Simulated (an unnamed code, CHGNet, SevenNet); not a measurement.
**PbSb2Te4 (R-3m, No. 166; start mp-31507): properties by level of theory**

| level (code) | lattice constant a (Å) | lattice parameter c (Å) | formation enthalpy (eV/atom) |
|---|---|---|---|
| CHGNet 0.3.0 (CHGNet) | 4.447 | 44.896 | -0.430 |
| SevenNet-0 (SevenNet) | 4.429 | 42.516 | -0.226 |
| PBEsol (unnamed code) | 4.347 | 41.097 | -0.184 |

Caveats: the energies of CHGNet 0.3.0 hold corrections fitted to measured formation enthalpies (CHGNet 0.3.0); the relaxation could not lower the start's symmetry, so the cell can be a saddle point above a distorted one (CHGNet 0.3.0, SevenNet-0, PBEsol). The unnamed code's density-functional and Hartree–Fock values are scalar-relativistic unless marked +SOC, with PAW data made under PBE.

A start named mp-… is a Materials Project structure, which can be a computed phase never made.

The unnamed code is a program for electronic structure.
